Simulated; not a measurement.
**What biaxial strain −4.58 %, plane normal [001], relaxed out of plane does to SiSe2**

Start from SiSe2 (space group Ibam, No. 72; a = 6.241 Å, b = 9.999 Å, c = 5.878 Å; made of chains). Axes: x, y, z lie along a, b, c of the conventional cell.

The change: compressive biaxial strain of 4.58 % in the plane normal to [001], as in epitaxy on a mismatched substrate; the out-of-plane cell vector and the atoms relax.

Computed with r2SCAN (plane waves to 500 eV, PAW, no spin-orbit coupling). Settings: 8×8×8 k-points, 0.05 eV Fermi–Dirac smearing.

| quantity | base | changed | shift |
|---|---|---|---|
| volume per atom | 30.56 Å³ | 27.88 Å³ | -2.68 Å³ |
| space group | Ibam (No. 72) | Ibam (No. 72) | – |
| shortest interatomic distance | 2.284 Å | 2.283 Å | -0.001 Å |
| energy relative to the base (free energy F) | 0 meV/atom | +6.8 meV/atom | +6.8 meV/atom |
| pressure (mean of the normal stresses, compression positive) | 0.0 GPa | 0.6 GPa | +0.6 GPa |
| out-of-plane strain (rough) | – | +0.18 % | – |
| mean in-plane stress (compression positive) (rough) | – | +0.9 GPa | – |

Cost of the whole job for the changed cell (relaxation, final SCF and bands): very roughly 10 core-minutes.

Without a gap, meshes like the base's 8×8×8 leave anisotropic stresses uncertain by several tenths of a GPa, and small strain energies with them. Stability against distortions was not tested. The final runs are not spin-polarised. No dispersion term is included, though the crystal is made of layers, chains or molecules, so its spacings can come out too wide.

The program is a first-principles code.
